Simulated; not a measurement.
Reference: C (Fd-3m), PBEsol, finite-displacement electron-phonon coupling, linearised Boltzmann equation (plane waves, PAW, scalar-relativistic); axes and stresses refer to this cell.

```
C
1.0
    0.00000     1.77690     1.77690
    1.77690     0.00000     1.77690
    1.77690     1.77690     0.00000
C
2
Cartesian
  0.00000   0.00000   0.00000
  0.88845   0.88845   0.88845
```

- electron mobility at 300 K along x = 1650 cm²/(V·s)

Q: Change: spin-orbit coupling switched on. What happens to electron mobility at 300 K along x?

A: electron mobility at 300 K along x moves little, to 1650 cm²/(V·s).

Dilute carriers scattered by harmonic phonons alone; a coarser fine mesh moves the values by up to 4 %. Spin-orbit coupling is left out unless a row names it.
